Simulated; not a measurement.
PtSe2: response to strain

The reference is PtSe2 in the CdI2 type structure (space group P-3m1, No. 164; a = 3.739 Å, c = 4.635 Å; layered; relaxed with 0.1 eV smearing).

Strains are applied to the cell and any free atomic positions relax.

The values are results of PBEsol-D3(BJ), spin-orbit coupling left out, not measurements.

Candidates:
(a) isotropic strain +2.50 %
(b) isotropic strain +1.50 %
(c) isotropic strain −1.00 %

Question: Order them by largest internal atomic displacement, highest first.

Answer: (a) isotropic strain +2.50 % (0.062 Å), (b) isotropic strain +1.50 % (0.036 Å), (c) isotropic strain −1.00 % (0.023 Å)

No phonon test of stability was made. All final runs are without spin polarisation.
